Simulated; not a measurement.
Subject: the energy of the reaction as written. Reaction: cell B + 3 O2 (gas) → cell A + 3/2 Cl2 (gas). A negative value means that the right-hand side lies lower.

Cell A: a slab of composition Ti54Cl3O9 built on Ti (hcp, P6₃/mmc) (0001), with 45 atoms on that crystal's sites, 66 atoms, hexagonal cell of 8.82 Å (67.4 Å²), symmetry Cm within 0.02 Å, 15.5 Å thick under 15 Å of vacuum, in-plane vectors held at the crystal's; planes from bottom to top: Ti9 × 5 | Ti6 | O9 | Ti3 | Cl3, its two faces unlike (dipole correction applied); foreign atoms: three times O bound to 3 Ti at 1.79–2.04 Å; three times O bound to 3 Ti at 1.91–2.00 Å; three times O bound to 3 Ti at 1.91 Å; three times Cl bound to 2 Ti at 2.38 Å; spin state with PBE: run without spin, k-point mesh 5×5×1.
```
Ti18ClO3
1.0
    8.81874     0.00000     0.00000
    4.40937     7.63725     0.00000
    0.00000     0.00000    30.46962
Ti O Cl
54 9 3
Direct
  0.87500   0.25000   0.26048
  0.20833   0.25000   0.26048
  0.54166   0.25000   0.26048
  0.87566   0.58201   0.26008
  0.20899   0.58201   0.26008
  0.54233   0.58201   0.26008
  0.87536   0.91594   0.26014
  0.20870   0.91594   0.26014
  0.54203   0.91594   0.26014
  0.98645   0.02710   0.33154
  0.31978   0.02710   0.33154
  0.65312   0.02710   0.33154
  0.98639   0.36054   0.33202
  0.31973   0.36054   0.33202
  0.65306   0.36054   0.33202
  0.98666   0.69334   0.33131
  0.32000   0.69334   0.33131
  0.65333   0.69334   0.33131
  0.87453   0.25093   0.41019
  0.20787   0.25093   0.41019
  0.54120   0.25093   0.41019
  0.87615   0.58104   0.40939
  0.20948   0.58104   0.40939
  0.54281   0.58104   0.40939
  0.87473   0.91721   0.40955
  0.20806   0.91721   0.40955
  0.54140   0.91721   0.40955
  0.98479   0.03041   0.48579
  0.31813   0.03041   0.48579
  0.65146   0.03041   0.48579
  0.98885   0.35564   0.48911
  0.32218   0.35564   0.48911
  0.65551   0.35564   0.48911
  0.98676   0.69314   0.48465
  0.32010   0.69314   0.48465
  0.65343   0.69314   0.48465
  0.87578   0.24843   0.56366
  0.20912   0.24843   0.56366
  0.54245   0.24843   0.56366
  0.87218   0.58897   0.55939
  0.20551   0.58897   0.55939
  0.53885   0.58897   0.55939
  0.87637   0.91393   0.55972
  0.20970   0.91393   0.55972
  0.54304   0.91393   0.55972
  0.02760   0.94480   0.63923
  0.36093   0.94480   0.63923
  0.69426   0.94480   0.63923
  0.04161   0.25011   0.70994
  0.37494   0.25011   0.70994
  0.70828   0.25011   0.70994
  0.04082   0.58502   0.64426
  0.37416   0.58502   0.64426
  0.70749   0.58502   0.64426
  0.13729   0.05876   0.67584
  0.47062   0.05876   0.67584
  0.80395   0.05876   0.67584
  0.13373   0.39920   0.68609
  0.46707   0.39920   0.68609
  0.80040   0.39920   0.68609
  0.14070   0.71860   0.66595
  0.47403   0.71860   0.66595
  0.80737   0.71860   0.66595
  0.23813   0.19040   0.76942
  0.57146   0.19040   0.76942
  0.90480   0.19040   0.76942
```

Cell B: a slab of Ti (hcp, P6₃/mmc) cut along (0001), 63 atoms, hexagonal cell of 8.82 Å (67.4 Å²), symmetry Cm within 0.02 Å, 13.3 Å thick under 16 Å of vacuum, in-plane vectors held at the crystal's; planes from bottom to top: Ti9 × 6 | O3 | Cl6, its two faces unlike (dipole correction applied); added, foreign or displaced atoms, above the top plane: three times O bound to 3 Ti at 1.89–1.95 Å; three times Cl bound to 3 Ti at 2.43–2.48 Å; three times Cl bound to 3 Ti at 2.43–2.46 Å; spin state with PBE: run without spin, k-point mesh 5×5×1.
```yaml
crystal:
  lattice:
    - [8.81874, 0.00000, 0.00000]
    - [4.40937, 7.63725, 0.00000]
    - [0.00000, 0.00000, 29.57151]
  atoms:
    - { symbol: Ti, position: [0.88862, 0.22275, 0.27479] }
    - { symbol: Ti, position: [0.22196, 0.22275, 0.27479] }
    - { symbol: Ti, position: [0.55529, 0.22275, 0.27479] }
    - { symbol: Ti, position: [0.88854, 0.55626, 0.27495] }
    - { symbol: Ti, position: [0.22187, 0.55626, 0.27495] }
    - { symbol: Ti, position: [0.55520, 0.55626, 0.27495] }
    - { symbol: Ti, position: [0.88864, 0.88939, 0.27486] }
    - { symbol: Ti, position: [0.22197, 0.88939, 0.27486] }
    - { symbol: Ti, position: [0.55531, 0.88939, 0.27486] }
    - { symbol: Ti, position: [0.99970, 0.00060, 0.34844] }
    - { symbol: Ti, position: [0.33303, 0.00060, 0.34844] }
    - { symbol: Ti, position: [0.66637, 0.00060, 0.34844] }
    - { symbol: Ti, position: [0.99983, 0.33367, 0.34840] }
    - { symbol: Ti, position: [0.33316, 0.33367, 0.34840] }
    - { symbol: Ti, position: [0.66650, 0.33367, 0.34840] }
    - { symbol: Ti, position: [0.99960, 0.66747, 0.34855] }
    - { symbol: Ti, position: [0.33293, 0.66747, 0.34855] }
    - { symbol: Ti, position: [0.66626, 0.66747, 0.34855] }
    - { symbol: Ti, position: [0.88871, 0.22258, 0.42890] }
    - { symbol: Ti, position: [0.22204, 0.22258, 0.42890] }
    - { symbol: Ti, position: [0.55538, 0.22258, 0.42890] }
    - { symbol: Ti, position: [0.88848, 0.55638, 0.42906] }
    - { symbol: Ti, position: [0.22181, 0.55638, 0.42906] }
    - { symbol: Ti, position: [0.55514, 0.55638, 0.42906] }
    - { symbol: Ti, position: [0.88863, 0.88941, 0.42906] }
    - { symbol: Ti, position: [0.22196, 0.88941, 0.42906] }
    - { symbol: Ti, position: [0.55530, 0.88941, 0.42906] }
    - { symbol: Ti, position: [0.00036, 0.99929, 0.50736] }
    - { symbol: Ti, position: [0.33369, 0.99929, 0.50736] }
    - { symbol: Ti, position: [0.66702, 0.99929, 0.50736] }
    - { symbol: Ti, position: [0.99912, 0.33510, 0.50661] }
    - { symbol: Ti, position: [0.33245, 0.33510, 0.50661] }
    - { symbol: Ti, position: [0.66578, 0.33510, 0.50661] }
    - { symbol: Ti, position: [0.00011, 0.66644, 0.50735] }
    - { symbol: Ti, position: [0.33345, 0.66644, 0.50735] }
    - { symbol: Ti, position: [0.66678, 0.66644, 0.50735] }
    - { symbol: Ti, position: [0.88945, 0.22109, 0.58543] }
    - { symbol: Ti, position: [0.22279, 0.22109, 0.58543] }
    - { symbol: Ti, position: [0.55612, 0.22109, 0.58543] }
    - { symbol: Ti, position: [0.88757, 0.55819, 0.58796] }
    - { symbol: Ti, position: [0.22090, 0.55819, 0.58796] }
    - { symbol: Ti, position: [0.55424, 0.55819, 0.58796] }
    - { symbol: Ti, position: [0.89009, 0.88649, 0.58683] }
    - { symbol: Ti, position: [0.22342, 0.88649, 0.58683] }
    - { symbol: Ti, position: [0.55675, 0.88649, 0.58683] }
    - { symbol: Ti, position: [0.99471, 0.01057, 0.66586] }
    - { symbol: Ti, position: [0.32805, 0.01057, 0.66586] }
    - { symbol: Ti, position: [0.66138, 0.01057, 0.66586] }
    - { symbol: Ti, position: [0.00248, 0.32838, 0.66282] }
    - { symbol: Ti, position: [0.33581, 0.32838, 0.66282] }
    - { symbol: Ti, position: [0.66914, 0.32838, 0.66282] }
    - { symbol: Ti, position: [0.00076, 0.66514, 0.66600] }
    - { symbol: Ti, position: [0.33410, 0.66514, 0.66600] }
    - { symbol: Ti, position: [0.66743, 0.66514, 0.66600] }
    - { symbol: O, position: [0.11200, 0.10932, 0.69668] }
    - { symbol: O, position: [0.44534, 0.10932, 0.69668] }
    - { symbol: O, position: [0.77867, 0.10932, 0.69668] }
    - { symbol: Cl, position: [0.11968, 0.42730, 0.72310] }
    - { symbol: Cl, position: [0.45302, 0.42730, 0.72310] }
    - { symbol: Cl, position: [0.78635, 0.42730, 0.72310] }
    - { symbol: Cl, position: [0.10625, 0.78751, 0.72463] }
    - { symbol: Cl, position: [0.43958, 0.78751, 0.72463] }
    - { symbol: Cl, position: [0.77291, 0.78751, 0.72463] }
```

Reference: an isolated Cl2 molecule (singlet) in a box of 11 × 11 × 14 Å.

Reference: an isolated O2 molecule (triplet) in a box of 11 × 11 × 13 Å.

Plane-wave PAW calculations with the program, its PAW set soft_1, cutoff 420 eV, 500 eV for r2SCAN. The structures are at rest with PBE, within the held lattices; other levels are single points on them. Neutral cells; Fermi-Dirac smearing of at most 0.10 eV in the solids, energies taken to zero width. The lattices are those relaxed with PBE or held as stated, so at other levels the solids can be strained, which adds to the spread. Larger cells are relaxed on a coarser mesh till forces fall under 0.03 eV/Å, which some starts already meet. A dispersion term (D3(BJ), or D4 for r2SCAN) was computed beside these levels and is taken off wherever the name lacks it. Space groups of crystals are read within 0.01 Å. Static lattices, no vibrational contributions. The structures are the rest points that the relaxations reached, not proven lowest. Values are for these cell sizes. Cell A has symmetry Cm within 0.02 Å and got no random move, so less symmetric positions, which may lie lower, weren't tried. Cell B has symmetry Cm within 0.02 Å and got no random move, so less symmetric positions, which may lie lower, weren't tried.

Predict the value from PBE.

-18.54 eV, for cell B + 3 O2 (gas) → cell A + 3/2 Cl2 (gas).

List the value at the remaining levels and say how far they part.


```
Method  value (eV)  less PBE
------  ----------  --------
r2SCAN      -19.15     -0.61
```

The levels shown span 0.61 eV, from r2SCAN (-19.15) to PBE (-18.54).
